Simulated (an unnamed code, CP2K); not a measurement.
A CP2K input for a self-consistent single point of CaMg2 (P-3m1, 6 atoms in the cell) (DFT LDA (Pade form), GPW, DZVP-MOLOPT-SR-GTH basis, GTH-PADE potentials (GTH_POTENTIALS)):

```
&GLOBAL
  PROJECT scf
  RUN_TYPE ENERGY_FORCE
  PRINT_LEVEL MEDIUM
&END GLOBAL
&FORCE_EVAL
  METHOD Quickstep
  STRESS_TENSOR ANALYTICAL
  &DFT
    BASIS_SET_FILE_NAME BASIS_MOLOPT
    POTENTIAL_FILE_NAME GTH_POTENTIALS
    &QS
      METHOD GPW
      EPS_DEFAULT 1E-10
    &END QS
    &MGRID
      CUTOFF 1000
      REL_CUTOFF 40
      NGRIDS 5
    &END MGRID
    &SCF
      SCF_GUESS ATOMIC
      EPS_SCF 1E-6
      MAX_SCF 100
      ADDED_MOS 11
      &DIAGONALIZATION
        ALGORITHM STANDARD
      &END DIAGONALIZATION
      &MIXING
        METHOD BROYDEN_MIXING
        ALPHA 0.2
        NBUFFER 10
      &END MIXING
      &SMEAR ON
        METHOD GAUSSIAN
        SIGMA [eV] 0.1
      &END SMEAR
    &END SCF
    &KPOINTS
      SCHEME MONKHORST-PACK 8 8 2
      GAMMA_CENTERED T
    &END KPOINTS
    &XC
      &XC_FUNCTIONAL PADE
      &END XC_FUNCTIONAL
    &END XC
    &PRINT
      &MO
        EIGENVALUES T
        OCCUPATION_NUMBERS T
        NDIGITS 8
        FILENAME mo
        &EACH
          QS_SCF 0
        &END EACH
        ADD_LAST NUMERIC
      &END MO
      &MULLIKEN ON
      &END MULLIKEN
    &END PRINT
  &END DFT
  &SUBSYS
    &CELL
      A 3.44507000 0.00000000 0.00000000
      B -1.72253500 2.98351800 0.00000000
      C 0.00000000 0.00000000 16.88730000
      PERIODIC XYZ
    &END CELL
    &COORD
      SCALED
      Ca       0.66666700     0.33333300     0.09557000
      Ca       0.33333300     0.66666700     0.90443000
      Mg       0.33333300     0.66666700     0.26599000
      Mg       0.66666700     0.33333300     0.73401000
      Mg       0.66666700     0.33333300     0.42201000
      Mg       0.33333300     0.66666700     0.57799000
    &END COORD
    &KIND Ca
      BASIS_SET DZVP-MOLOPT-SR-GTH-q10
      POTENTIAL GTH-PADE-q10
    &END KIND
    &KIND Mg
      BASIS_SET DZVP-MOLOPT-SR-GTH-q10
      POTENTIAL GTH-PADE-q10
    &END KIND
  &END SUBSYS
  &PRINT
    &FORCES ON
    &END FORCES
    &STRESS_TENSOR ON
    &END STRESS_TENSOR
  &END PRINT
&END FORCE_EVAL
```

Problem. Translate this input to the unnamed code.

Solution. One input that does it (others would too):

Unnamed-code input:
```yaml
crystal:
  lattice:
    - [3.445070, 0.000000, 0.000000]
    - [-1.722535, 2.983518, 0.000000]
    - [0.000000, 0.000000, 16.887300]
  atoms:
    - { symbol: Ca, position: [0.666667, 0.333333, 0.095570] }
    - { symbol: Ca, position: [0.333333, 0.666667, 0.904430] }
    - { symbol: Mg, position: [0.333333, 0.666667, 0.265990] }
    - { symbol: Mg, position: [0.666667, 0.333333, 0.734010] }
    - { symbol: Mg, position: [0.666667, 0.333333, 0.422010] }
    - { symbol: Mg, position: [0.333333, 0.666667, 0.577990] }
kpoints:
  mp_grid:
    grid: [8, 8, 2]
hamiltonian:
  xc: lda
  pseudopotentials:
    paw: { folder: ./paw }
    kind: paw
scf:
  occupations:
    method: gaussian
    width: 0.0073 Ry
output:
  forces: true
  eigenvalues: true
  stress: true
```

Basis settings and potentials, where a program has them, do not carry over. This input uses DFT, LDA (PW92), plane waves, PAW files made with PBE. LDA parametrisations can differ slightly between programs. The width in Ry is rounded to four decimals.

The starting cell comes from a database of computed structures (which also holds hypothetical and non-ambient phases and stackings), without a prior relaxation at this level.
